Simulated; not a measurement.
Functionals compared on Cl on the 1x1 (101) (indexed on the two-atom tetragonal cell) surface of TiAl (cut with top plane Al + Ti), one in a 2x1 cell, started at the site 'hollow Al-Ti-Ti over Al at depth 4.7 Å', in the program (plane waves, PAW). The structure was relaxed with PBE; the other rows are single points on it, each with its references at the same level. Cutoff 420 eV (500 eV for r2SCAN).

Set-up: 17 atoms, 7.1 Å thick at the start under the adsorbate (thin: gaps and levels are the slab's own); mesh 5x6x1; 0.1 eV smearing; dipole correction on; 8 atoms held, the rest relaxed; start symmetry kept, larger cells not searched; no spin, no spin-orbit, no U, no dispersion correction. At the end it is bonded to Al + 2 Ti. In PBE it is, or lies within 0.03 eV of, the lowest of the starts that converged. These notes are the PBE run's. Adsorption energies are against ½ Cl2(g). A negative adsorption energy means that the adsorbate is more stable on the surface than in its reference.

| functional | adsorption energy (eV) | work function of the top face (eV) | change of the work function (eV) | rough cost of the single point |
|---|---|---|---|---|
| PBE | -3.01 | 4.40 | 0.11 | – |
| RPBE | -2.79 | 4.30 | 0.11 | very roughly 70 core-seconds |
| r2SCAN | -3.34 | 4.44 | 0.06 | very roughly 2.4 core-minutes |

The program is a code for electronic structure.
